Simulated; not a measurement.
Structures of equal composition on the (100) surface of rock-salt TiN: Mg on all Ti sites of the second plane; Mg on all Ti sites of the top plane. The slabs share one bottom face, and each structure is named by its start. These are constructed structures in small cells; real faces may alloy, dewet or reconstruct in larger ones, and not all known structures of the face are among them. Slabs of about 10 Å, Fermi-Dirac smearing of 0.1 eV. Bottom of the slabs: a bare face, its two planes held. Relaxed from the named starts with such symmetry as they have, on meshes of like density; energies extrapolated to zero smearing; spin only where a row says so; no spin-orbit coupling, no U. Brackets mark spin-polarised runs, whose order is one that fits the cell.

Computed with r2SCAN, at the PBE geometry (plane waves to 500 eV, PAW).

Task: Rank these by energy per 1x1 cell (lowest first), as r2SCAN, at the PBE geometry gives it.

Result: Mg on all Ti sites of the top plane (0.000 eV), Mg on all Ti sites of the second plane (0.093 eV)
